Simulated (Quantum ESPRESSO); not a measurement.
## Several settings converged on InAs (R3m, 2 atoms in the cell)

```xyz
2
Lattice="0.0000 3.0209 3.0209 3.0209 0.0000 3.0209 3.0209 3.0209 0.0000" Properties=species:S:1:pos:R:3 pbc="T T T"
In     0.0289     0.0289     0.0289
As     1.5105     1.5105     1.5105
```

Base method: LDA (PZ), PSlibrary PAW (LDA) pseudopotentials (plane waves; Quantum ESPRESSO).

Base settings: ecutwfc = 50 Ry; ecutrho = 300 Ry; occupations = smearing; smearing = fd; degauss = 0.0036749 Ry; potentials = {In: In.pz-dn-kjpaw_psl.1.0.0.UPF, As: As.pz-n-kjpaw_psl.1.0.0.UPF}; K_POINTS = automatic 3 3 3 0 0 0; conv_thr = 1e-10 Ry; mixing_beta = 0.7.

The count of work is k-points × plane waves × bands × iterations; it is no time. Core times come from one kind of shared machine, to one figure; runs under 30 s give none.

**The cutoff for other potential files**

Level: DFT, LDA (PZ), plane waves, GBRV 1.5 ultrasoft (LDA) pseudopotentials.

In this ladder: pseudopotentials = {In: in_lda_v1.4.uspp.F.UPF, As: as_lda_v1.uspp.F.UPF}. Moved along: ecutrho.

The second cell is the first with its lattice scaled by 0.98.

The mesh stays at the base's, so the ladder's end is converged at best in this setting alone.

Only quantities that move along the ladder and can be compared are tabulated.

| ecutwfc | free energy less the last step's (meV/atom) | energy of the compressed cell less the first (meV/atom) | pressure (GPa) | largest difference of a force vector from the last step's (eV/Å) | count of work / last |
|---|---|---|---|---|---|
| 18 Ry | 11381.99 | 452.15 | -264.65 | 0.017 | 0.13 |
| 22 Ry | 2855.28 | 12.06 | -87.53 | 0.011 | 0.16 |
| 28 Ry | 267.98 | 47.14 | -9.79 | 0.003 | 0.23 |
| 34 Ry | 84.39 | 36.65 | 1.38 | 0.000 | 0.31 |
| 40 Ry | 74.28 | 36.71 | 0.97 | 0.000 | 0.40 |
| 48 Ry | 50.38 | 36.53 | 1.30 | 0.001 | 0.51 |
| 60 Ry | 43.12 | 36.16 | 1.11 | 0.000 | 0.71 |
| 80 Ry | 0.00 | 36.34 | 1.30 | 0.000 | 1.0 |

Coarsest ecutwfc that holds the pressure within 1 GPa of the last step, with all finer ones: 34 Ry, at 0.31 of the last step's count of work; the step before is off by 11 GPa.

Coarsest ecutwfc that holds the energy of the compressed cell less the first within 0.5 meV/atom of the last step, with all finer ones: 34 Ry, at 0.31 of the last step's count of work; the step before is off by 11 meV/atom.

Coarsest ecutwfc that holds the forces within 0.005 eV/Å of the last step, with all finer ones: 28 Ry, at 0.23 of the last step's count of work; the step before is off by 0.011 eV/Å.

At the lowest cutoff the pressure lies 266 GPa under the last step's, the usual sign of Pulay stress in an incomplete plane-wave basis.

**The cutoff for other potential files**

Level: DFT, LDA (PW92), plane waves, PseudoDojo standard norm-conserving (LDA) pseudopotentials.

In this ladder: ecutrho = default; pseudopotentials = {In: In.upf, As: As.upf}.

The second cell is the first with its lattice scaled by 0.98.

The mesh stays at the base's, so the ladder's end is converged at best in this setting alone.

Only quantities that move along the ladder and can be compared are tabulated.

```tsv
ecutwfc	free energy less the last step's (meV/atom)	energy of the compressed cell less the first (meV/atom)	pressure (GPa)	largest difference of a force vector from the last step's (eV/Å)	count of work / last
36 Ry	57934.56	365.91	-1003.15	0.032	0.12
44 Ry	18973.07	883.75	-493.69	0.002	0.13
56 Ry	2268.45	8.55	-102.89	0.001	0.23
68 Ry	104.91	32.29	-7.21	0.000	0.28
80 Ry	2.02	33.88	1.21	0.000	0.36
96 Ry	1.14	33.89	1.30	0.000	0.47
120 Ry	0.73	33.89	1.31	0.000	0.66
160 Ry	0.00	33.86	1.31	0.000	1.0
```

Coarsest ecutwfc that holds the energy of the compressed cell less the first within 2 meV/atom of the last step, with all finer ones: 68 Ry, at 0.28 of the last step's count of work; the step before is off by 25 meV/atom.

Coarsest ecutwfc that holds the free energy within 5 meV/atom of the last step, with all finer ones: 80 Ry, at 0.36 of the last step's count of work; the step before is off by 100 meV/atom.

Coarsest ecutwfc that holds the forces within 0.02 eV/Å of the last step, with all finer ones: 44 Ry, at 0.13 of the last step's count of work; the step before is off by 0.032 eV/Å.

The energy difference between the two cells stays within 1 meV/atom of the last step's from 80 Ry on, the total only from 120 Ry on: much of the error is common to both cells and cancels.

At the lowest cutoff the pressure lies 1000 GPa under the last step's, the usual sign of Pulay stress in an incomplete plane-wave basis.

**The relaxed cell against the cutoff**

On InAs (F-43m, 2 atoms in the cell): atoms on their sites.

In this ladder: calculation = vc-relax; tprnfor = default; tstress = default. Moved along: ecutrho.

The mesh stays at the base's, so the ladder's end is converged at best in this setting alone.

Only quantities that move along the ladder and can be compared are tabulated.

| ecutwfc | relaxed volume (Å³/atom) | relaxation steps | core time / last (rough) |
|---|---|---|---|
| 25 Ry | 20.202 | 4 | – |
| 30 Ry | 23.647 | 3 | – |
| 35 Ry | 26.558 | 3 | – |
| 42 Ry | 28.303 | 3 | 0.3 |
| 50 Ry | 27.929 | 3 | 0.4 |
| 60 Ry | 28.116 | 3 | 0.6 |
| 75 Ry | 28.296 | 3 | 0.6 |
| 100 Ry | 28.299 | 3 | 1 |

Coarsest ecutwfc that holds the relaxed volume within 0.057 Å³/atom of the last step, with all finer ones: 75 Ry; the step before is off by 0.18 Å³/atom.

At the lowest cutoff the cell relaxes to a volume 29 % smaller than at the highest.

On the base run: the starting cell has typed, rounded lattice constants, without a prior relaxation at this level. Its lattice was rescaled by up to half a per cent. One atom was moved a little off its site on purpose. The run gives no clean gap (levels at the Fermi energy touch, overlap or are partly filled at this smearing), which alone does not show that the compound is a metal. Without a gap this mesh is coarse (it stands for a supercell whose shortest vector is 13 Å).
